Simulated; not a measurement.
```yaml
crystal:
  lattice:
    - [4.02922, 0.00000, 0.00000]
    - [0.00000, 5.69814, 0.00000]
    - [0.00000, 0.00000, 29.31733]
  atoms:
    - { symbol: Mg, position: [0.00000, 0.99749, 0.00073] }
    - { symbol: S, position: [0.50000, 0.24296, 0.00196] }
    - { symbol: Mg, position: [0.50000, 0.49790, 0.06968] }
    - { symbol: S, position: [0.00000, 0.74681, 0.06935] }
    - { symbol: Mg, position: [0.00000, 0.99710, 0.13812] }
    - { symbol: S, position: [0.50000, 0.24689, 0.13825] }
    - { symbol: Mg, position: [0.50000, 0.49717, 0.20688] }
    - { symbol: S, position: [0.00000, 0.74714, 0.20688] }
    - { symbol: Mg, position: [0.00000, 0.99710, 0.27564] }
    - { symbol: S, position: [0.50000, 0.24689, 0.27551] }
    - { symbol: Mg, position: [0.50000, 0.49790, 0.34408] }
    - { symbol: S, position: [0.00000, 0.74681, 0.34442] }
    - { symbol: Mg, position: [0.00000, 0.99749, 0.41303] }
    - { symbol: S, position: [0.50000, 0.24296, 0.41180] }
    - { symbol: Cd, position: [0.50000, 0.49295, 0.48410] }
    - { symbol: S, position: [0.00000, 0.76437, 0.48353] }
    - { symbol: Cd, position: [0.00000, 0.99353, 0.55820] }
    - { symbol: S, position: [0.50000, 0.26252, 0.55848] }
    - { symbol: Cd, position: [0.50000, 0.49421, 0.63261] }
    - { symbol: S, position: [0.00000, 0.76280, 0.63254] }
    - { symbol: Cd, position: [0.00000, 0.99403, 0.70688] }
    - { symbol: S, position: [0.50000, 0.26258, 0.70688] }
    - { symbol: Cd, position: [0.50000, 0.49421, 0.78115] }
    - { symbol: S, position: [0.00000, 0.76280, 0.78122] }
    - { symbol: Cd, position: [0.00000, 0.99353, 0.85556] }
    - { symbol: S, position: [0.50000, 0.26252, 0.85529] }
    - { symbol: Cd, position: [0.50000, 0.49295, 0.92967] }
    - { symbol: S, position: [0.00000, 0.76437, 0.93024] }
```

Methods: PBE (plane waves to 420 eV, PAW); HSE06 (plane waves to 420 eV, PAW). Geometries and values that name no level are of the first. Spin–orbit coupling is left out; PBE gaps are too small against experiment. Its k-point mesh 6×4×1, Fermi–Dirac width 0.01 eV. HSE06 ran on meshes of its own (5×4×5); its edges and gaps are taken over the mesh and over extra points off it, mostly where PBE has its edges.

This cell holds two materials in layers. Name them, and give its gap and band alignment.

A (110) superlattice of 7 layers of MgS and 7 of CdS (both in the zinc blende type), in-plane lattice that of MgS; the cell holds Mg7S14Cd7 (MgS and CdS held in this type, which need not be the stable form). Offsets are the edge of CdS less that of MgS.
| Property | Value |
|---|---|
| strain of bulk CdS held on this lattice, in plane and along the normal | -3.84 %, then +3.93 % |
| PBE gap of the superlattice over the mesh and listed points off it | 1.39 eV |
| valence offset, CdS less MgS (PBE) | +0.98 eV |
| valence offset, CdS less MgS (HSE06 edges on the PBE line-up) | +1.06 eV |
